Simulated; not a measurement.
Base system: TiO2 in the anatase structure (space group I4_1/amd, No. 141; a = 3.739 Å, c = 9.455 Å).

Computed with LDA (plane waves to 420 eV, PAW, no SOC).

Before the change:

The smallest direct gap comes out as 2.44 eV.

It is then changed as follows: every lattice vector is stretched by 1.20 %; the atoms relax in the strained cell.

Q: What is the mean deformation potential ΔEg/Δln V of the fundamental gap Eg, which is indirect here, and what happens to the smallest direct gap?

A: The mean deformation potential ΔEg/Δln V of the indirect fundamental gap amounts to -0.7 eV (the gap goes from 2.08 eV to 2.06 eV); the smallest direct gap decreases by 0.07 eV, from 2.44 eV to 2.37 eV.

Whether these cells are dynamically stable was not tested. All final runs are without spin polarisation.

The program is a code for electronic structure.
